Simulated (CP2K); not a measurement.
Worked example: self-consistent single point of InN (P1, 2 atoms in the cell) in CP2K.

Level of theory: LDA (Pade form), GPW, DZVP-MOLOPT-SR-GTH basis, GTH-PADE potentials (GTH_POTENTIALS) in CP2K.

```xyz
2
Lattice="3.5393 0.0000 0.0000 1.7697 3.0652 0.0000 1.7697 1.0217 2.8899" Properties=species:S:1:pos:R:3 pbc="T T T"
In    -0.0024     0.0020     0.0047
N      1.7720     1.0197     0.7178
```

Reference input (self-consistent single point, DFT LDA (Pade form), GPW, DZVP-MOLOPT-SR-GTH basis, GTH-PADE potentials (GTH_POTENTIALS)): CUTOFF = 500 Ry; REL_CUTOFF = 40 Ry; SMEAR/METHOD = FERMI_DIRAC; ELECTRONIC_TEMPERATURE = 1160.45 K; KPOINTS/SCHEME = MONKHORST-PACK 8 8 8; GAMMA_CENTERED = T; XC_FUNCTIONAL = PADE; In/BASIS_SET = DZVP-MOLOPT-SR-GTH; In/POTENTIAL = GTH-PADE-q13; N/BASIS_SET = DZVP-MOLOPT-SR-GTH; N/POTENTIAL = GTH-PADE-q5; METHOD = GPW. This run's input differs from it in these lines:

```diff
@@ -39,3 +39,3 @@
     &KPOINTS
-      SCHEME MONKHORST-PACK 8 8 8
+      SCHEME MONKHORST-PACK 6 6 6
       GAMMA_CENTERED T
```

Output, abridged:

```
 SCF WAVEFUNCTION OPTIMIZATION

  Step     Update method      Time    Convergence         Total energy    Change
     1 NoMix/Diag. 0.30E+00      -     1.77111175       -66.4106453568 -6.64E+01
     2 Broy./Diag. 0.30E+00      -     0.30691929       -65.3743648332  1.04E+00
     3 Broy./Diag. 0.30E+00      -     0.05928963       -66.3778945184 -1.00E+00
     4 Broy./Diag. 0.30E+00      -     0.03893545       -66.3450589040  3.28E-02
     5 Broy./Diag. 0.30E+00      -     0.00108690       -66.3071591685  3.79E-02
     6 Broy./Diag. 0.30E+00      -     0.00212431       -66.3208351616 -1.37E-02
     7 Broy./Diag. 0.30E+00      -     0.00016301       -66.3266791222 -5.84E-03
     8 Broy./Diag. 0.30E+00      -     0.00004528       -66.3265576844  1.21E-04
     9 Broy./Diag. 0.30E+00      -     0.00000112       -66.3265037489  5.39E-05
    10 Broy./Diag. 0.30E+00      -     0.00000130       -66.3264912714  1.25E-05
    11 Broy./Diag. 0.30E+00      -     0.00000003       -66.3264929374 -1.67E-06
  *** SCF run converged in    11 steps ***

  Overlap energy of the core charge distribution:               0.00000000075016
  Self energy of the core charge distribution:               -114.33851992786603
  Core Hamiltonian energy:                                     35.11237524003343
  Hartree energy:                                              22.72740046324245
  Exchange-correlation energy:                                 -9.82762416913844
  Electronic entropic energy:                                  -0.00012454441186
  Fermi energy:                                                 0.22297482755863

  Total energy:                                               -66.32649293738938
  Total energy (extrapolated to T->0):                        -66.32643066518345

   [... lines left out ...]

 STRESS| Analytical stress tensor [bar]
 STRESS|                        x                   y                   z
 STRESS|      x       -2.96508104434E+04  -1.71179668549E+03  -1.18231659443E+03
 STRESS|      y       -1.71179668549E+03  -3.27104429566E+04   1.04884991889E+03
 STRESS|      z       -1.18231659443E+03   1.04884991889E+03  -3.82318106397E+04
 STRESS| 1/3 Trace                                            -3.35310213466E+04
```

The run converged in 11 iterations. Against the reference run the free energy rises by 2.1 meV/atom, the pressure hardly changes (-3.39 to -3.35 GPa) and the largest force moves little (0.108 to 0.107 eV/Å).

The starting cell comes from a database of computed structures (which also holds hypothetical and non-ambient phases and stackings), without a prior relaxation at this level. Its atoms were displaced at random from the sites of space group no. 216. Values carry the incompleteness of an atom-centred basis. With a pressure of about -3 GPa the cell is away from its equilibrium volume at this level. The run gives no clean gap (levels at the Fermi energy touch, overlap or are partly filled at this smearing), which alone does not show that the compound is a metal.
